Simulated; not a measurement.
The reference is LiNbO₂ (space group P6_3/mmc, No. 194).

```yaml
crystal:
  lattice:
    - [2.89208, 0.00000, 0.00000]
    - [-1.44604, 2.50462, 0.00000]
    - [0.00000, 0.00000, 10.39264]
  atoms:
    - { symbol: Li, position: [0.00000, 0.00000, 0.00000] }
    - { symbol: Li, position: [0.00000, 0.00000, 0.50000] }
    - { symbol: Nb, position: [0.33333, 0.66667, 0.75000] }
    - { symbol: Nb, position: [0.66667, 0.33333, 0.25000] }
    - { symbol: O, position: [0.33333, 0.66667, 0.12338] }
    - { symbol: O, position: [0.66667, 0.33333, 0.87662] }
    - { symbol: O, position: [0.66667, 0.33333, 0.62338] }
    - { symbol: O, position: [0.33333, 0.66667, 0.37662] }
```

Cartesian axes are those of the cell as printed.

All numbers come from DFT with PBEsol, PAW potentials and a 420 eV plane-wave cutoff, without spin-orbit coupling.

Base values:

| Property | Value |
|---|---|
| Hole mass | 2.0 mₑ along c, 0.48 mₑ across (at Γ) |
| Gap character | direct at Γ |
| Band gap | 1.66 eV |
| Shortest interatomic distance | 2.105 Å |

It is then changed as follows: the cell is compressed by 1.17 % along z with no lateral relaxation, atoms relaxed at fixed cell.

**Question.** What happens to the hole mass, gap character, band gap, stress and shortest interatomic distance?

**Answer.** The hole mass goes from 2.0 mₑ along c, 0.48 mₑ across (at Γ) to 2.2 mₑ along z, 0.45 mₑ across (at Γ); the gap character remains direct at Γ; the band gap decreases by 0.01 eV, from 1.66 eV to 1.65 eV; the stress (xx, yy, zz, yz, xz, xy; compression positive) comes out as (0.55, 0.55, 3.05, 0.00, 0.00, 0.00) GPa; the shortest interatomic distance shrinks by 0.0155 Å, from 2.105 Å to 2.090 Å.

The cells carry an imposed strain or load. Masses are band curvatures over ±0.01 Å⁻¹ around the edge. Whether these cells are dynamically stable was not tested.
